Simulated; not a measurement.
## A computed series for TaS2: pressure series

The parent structure is TaS2 in the CdI2 type structure (space group P-3m1, No. 164; a = 3.367 Å, c = 5.955 Å; layered, stacked along the Cartesian z axis).

Cell and atoms are relaxed at each pressure.

All numbers come from r2SCAN+rVV10 (plane waves to 500 eV, PAW, without spin-orbit coupling), earlier PAW set.

| variant | volume per atom | c/a ratio |
|---|---|---|
| base | 19.49 Å³ | 1.768 |
| pressure −1 GPa | 20.15 Å³ | 1.808 |
| pressure 3 GPa | 18.35 Å³ | 1.715 |
| pressure 7 GPa | 17.42 Å³ | 1.685 |
| pressure 15 GPa | 16.18 Å³ | 1.660 |
| pressure 30 GPa | 14.69 Å³ | 1.647 |
| pressure 50 GPa | 13.40 Å³ | 1.652 |
| pressure 75 GPa | ___ | ___ |
| pressure 100 GPa | 11.51 Å³ | 1.687 |

Question: Fill in the withheld entries from the trend.

Answer: 
- pressure 75 GPa, volume per atom: 12.31 Å³
- pressure 75 GPa, c/a ratio: 1.669

Load acts through the strain it causes; cell and atoms are relaxed under it. Stability against distortions was not tested. Competing high-pressure phases were not computed. The final runs are not spin-polarised. An odd electron count without spin: TaS2.

The program is a code for electronic structure.
